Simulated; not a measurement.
```
CELL_PARAMETERS angstrom
      5.86225     0.00000     0.00000
      0.00000     5.86225     0.00000
      0.00000     0.00000     5.86225
ATOMIC_POSITIONS crystal
  Cs 0.00000 0.00000 0.00000
  Sn 0.50000 0.50000 0.50000
  Br 0.00000 0.50000 0.50000
  Br 0.50000 0.50000 0.00000
  Br 0.50000 0.00000 0.50000
```

No spin polarisation.

A single point on CsSnBr3 with a change (pressure −1 GPa), its geometry relaxed with PBEsol.

Method: r2SCAN, PAW, 500 eV (scalar-relativistic without spin-orbit coupling). k-mesh 6×6×6 (Γ-centred); smearing 0.05 eV (Fermi–Dirac).

Problem. Predict the gap character.

Solution. Direct at R.

Problem. What band gap does the calculation give?

Solution. 0.74 eV.

Problem. What is the computed width of the top valence band?

Solution. 3.09 eV.

Problem. Estimate the pressure.

Solution. -0.36 GPa.

Single points use the geometry relaxed with PBEsol. Load acts through the strain it causes; cell and atoms are relaxed under it. No phonon test of stability was made. The cell was made from CsSnBr₃ in the cubic perovskite structure (space group Pm-3m, No. 221) by this change: pressure −1 GPa. Many cubic perovskites are stable only at high temperature; tilts and polar distortions were not tested.
